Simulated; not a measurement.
Given:

Host crystal: monoclinic ZrO2, with a band gap (PBE, scalar-relativistic without spin-orbit coupling).

End structure of F on a O site (middle of the slab) in a 2x1 cell of the 1x1 (100) surface of monoclinic ZrO2 (cut with top plane 2 O):

```yaml
crystal:
  lattice:
    - [10.48354, 0.00000, 0.00000]
    - [0.00000, 5.37884, 0.00000]
    - [0.00000, 0.00000, 29.00000]
  atoms:
    - { symbol: O, position: [0.09812, 0.87249, 0.33776] }
    - { symbol: O, position: [0.59812, 0.87249, 0.33776] }
    - { symbol: O, position: [0.15188, 0.37249, 0.33776] }
    - { symbol: O, position: [0.65188, 0.37249, 0.33776] }
    - { symbol: Zr, position: [0.03683, 0.16148, 0.37446] }
    - { symbol: Zr, position: [0.53677, 0.16304, 0.37420] }
    - { symbol: Zr, position: [0.21214, 0.66151, 0.37452] }
    - { symbol: Zr, position: [0.71366, 0.66165, 0.37404] }
    - { symbol: O, position: [0.36716, 0.91111, 0.39802] }
    - { symbol: O, position: [0.86841, 0.90194, 0.40066] }
    - { symbol: O, position: [0.37690, 0.40702, 0.40510] }
    - { symbol: O, position: [0.87898, 0.40152, 0.40111] }
    - { symbol: O, position: [0.12102, 0.43110, 0.42568] }
    - { symbol: O, position: [0.62141, 0.43483, 0.42460] }
    - { symbol: O, position: [0.12410, 0.92420, 0.42583] }
    - { symbol: O, position: [0.62445, 0.92660, 0.42571] }
    - { symbol: Zr, position: [0.26864, 0.16126, 0.44970] }
    - { symbol: Zr, position: [0.77403, 0.17158, 0.45073] }
    - { symbol: Zr, position: [0.47620, 0.68689, 0.44865] }
    - { symbol: Zr, position: [0.96919, 0.66928, 0.45117] }
    - { symbol: F, position: [0.33358, 0.49425, 0.49137] }
    - { symbol: O, position: [0.83283, 0.48986, 0.48900] }
    - { symbol: O, position: [0.40771, 0.99394, 0.48758] }
    - { symbol: O, position: [0.91041, 0.99054, 0.48850] }
    - { symbol: O, position: [0.08434, 0.67219, 0.51333] }
    - { symbol: O, position: [0.57677, 0.66731, 0.51236] }
    - { symbol: O, position: [0.15914, 0.17883, 0.51333] }
    - { symbol: O, position: [0.65792, 0.16832, 0.51195] }
    - { symbol: Zr, position: [0.02114, 0.99321, 0.54903] }
    - { symbol: Zr, position: [0.52045, 0.99257, 0.54900] }
    - { symbol: Zr, position: [0.21001, 0.49185, 0.55434] }
    - { symbol: Zr, position: [0.71673, 0.49136, 0.54852] }
    - { symbol: O, position: [0.36267, 0.72908, 0.57629] }
    - { symbol: O, position: [0.86465, 0.72840, 0.57655] }
    - { symbol: O, position: [0.37036, 0.22982, 0.57620] }
    - { symbol: O, position: [0.87169, 0.22842, 0.57652] }
    - { symbol: O, position: [0.11232, 0.26400, 0.60179] }
    - { symbol: O, position: [0.61340, 0.26252, 0.59930] }
    - { symbol: O, position: [0.12105, 0.76382, 0.60179] }
    - { symbol: O, position: [0.62166, 0.76258, 0.59952] }
    - { symbol: Zr, position: [0.28175, 0.00008, 0.62722] }
    - { symbol: Zr, position: [0.77765, 0.00087, 0.62570] }
    - { symbol: Zr, position: [0.45825, 0.50090, 0.62575] }
    - { symbol: Zr, position: [0.95181, 0.50205, 0.62765] }
    - { symbol: O, position: [0.34463, 0.29182, 0.66314] }
    - { symbol: O, position: [0.83669, 0.29120, 0.66332] }
    - { symbol: O, position: [0.39715, 0.79111, 0.66309] }
    - { symbol: O, position: [0.88925, 0.79144, 0.66379] }
```

Slab: 48 atoms, 9.4 Å thick at the start (thin: gaps and levels are the slab's own); k 2x4x1, smearing 0.01 eV, dipole-corrected; 4 atoms held, the rest relaxed; no symmetry held; spin-polarised, ending with about 1.0 μB a cell, a value that depends on the mesh; orders that need a larger cell were not tried, no spin-orbit, no U. The slab shows no gap over 0.04 eV on its mesh.

What is the computed change of the step from the bottom to the top vacuum level, against the clean slab (unnamed code with PBE)?

-0.13 eV

Estimate the formation energy against ½ F2(g), ½ O2(g) that PBE returns for this input.

0.88 eV
